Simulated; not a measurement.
Competing configurations of interstitial C in fcc Pt, charge 0, each relaxed. Neighbours of the defect centre in Å:

A. started at void with 4Pt nearest: Pt 1.91, Pt 1.91, Pt 1.91, Pt 1.91
B. started at void with 6Pt nearest: Pt 2.06, Pt 2.06, Pt 2.06, Pt 2.06, Pt 2.06, Pt 2.06

These are PBE, PAW (plane waves to 420 eV) values and carry that method's errors. Cell and caveats: 32-site cell; 6×6×6 shifted k-points; no spin–orbit coupling; not converged in cell size; the relaxation kept the symmetry of the starting site.

A is the lowest of those found; B lies 0.15 eV above it.
